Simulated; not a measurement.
In a bare wurtzite GaN nanowire along [0001], 48 atoms a period, the lowest empty band has its minimum at Γ and lies 0.025 eV higher 0.0371 Å⁻¹ away along the axis.

All values below come from PBE (plane waves to 420 eV, PAW). Mesh 1×1×6. No spin polarisation, so a magnetic state wasn't tested. Isolated but for its images some 11 Å away. An idealised model, cut from the bulk lattice. Only distortions within the start's symmetry and period were free.

Task: Estimate the electron mass along the axis.

Result: For a parabola ΔE = ħ²Δk²/2m, and ħ²/2mₑ = 3.810 eV Å². So m/mₑ = 3.810 × 0.0371²/0.025 = 0.21. The curvature over a step a third as long gives 0.20; the band is close to a parabola here.
